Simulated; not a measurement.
**Response to strain in GaCuSe2**

Take GaCuSe2 in the chalcopyrite structure (space group I-42d, No. 122) as the base.

```
CELL_PARAMETERS angstrom
     -2.78502     2.78502     5.53739
      2.78502    -2.78502     5.53739
      2.78502     2.78502    -5.53739
ATOMIC_POSITIONS crystal
  Ga 0.50000 0.50000 0.00000
  Ga 0.25000 0.75000 0.50000
  Cu 0.00000 0.00000 0.00000
  Cu 0.75000 0.25000 0.50000
  Se 0.87500 0.88320 0.50820
  Se 0.11680 0.62500 0.99180
  Se 0.37500 0.36680 0.49180
  Se 0.63320 0.12500 0.00820
```

Cartesian axes are those of the cell as printed.

Strains are applied to the cell and any free atomic positions relax.

Computed with Kohn–Sham DFT with the PBEsol functional, run with PAW and 420 eV plane waves, no spin-orbit coupling.

Notes on the quantities. energy relative to the base: free energy F; pressure: mean of the normal stresses, compression positive.

```json
[
 {"variant": "base", "shortest interatomic distance": "2.381 Å", "energy relative to the base": "0 meV/atom", "pressure": "0.00 GPa", "band gap": "0.12 eV", "width of the top valence band": "1.02 eV"},
 {"variant": "uniaxial strain ε_zz = −3.00 %", "shortest interatomic distance": "…", "energy relative to the base": "…", "pressure": "…", "band gap": "…", "width of the top valence band": "…"},
 {"variant": "uniaxial strain ε_zz = −2.25 %", "shortest interatomic distance": "2.363 Å", "energy relative to the base": "+3.3 meV/atom", "pressure": "1.68 GPa", "band gap": "0.20 eV", "width of the top valence band": "1.12 eV"},
 {"variant": "uniaxial strain ε_zz = −1.50 %", "shortest interatomic distance": "2.369 Å", "energy relative to the base": "+1.5 meV/atom", "pressure": "1.10 GPa", "band gap": "0.17 eV", "width of the top valence band": "1.09 eV"},
 {"variant": "uniaxial strain ε_zz = −0.75 %", "shortest interatomic distance": "2.375 Å", "energy relative to the base": "+0.4 meV/atom", "pressure": "0.54 GPa", "band gap": "0.15 eV", "width of the top valence band": "1.06 eV"}
]
```

**Question.** Some entries are withheld; estimate them.

**Answer.** 
- uniaxial strain ε_zz = −3.00 %, shortest interatomic distance: 2.358 Å
- uniaxial strain ε_zz = −3.00 %, energy relative to the base: +6.0 meV/atom
- uniaxial strain ε_zz = −3.00 %, pressure: 2.29 GPa
- uniaxial strain ε_zz = −3.00 %, band gap: 0.22 eV
- uniaxial strain ε_zz = −3.00 %, width of the top valence band: 1.15 eV

Whether these cells are dynamically stable was not tested. The final runs are not spin-polarised. The zero or small gap of GaCuSe2 can change with the level of theory.
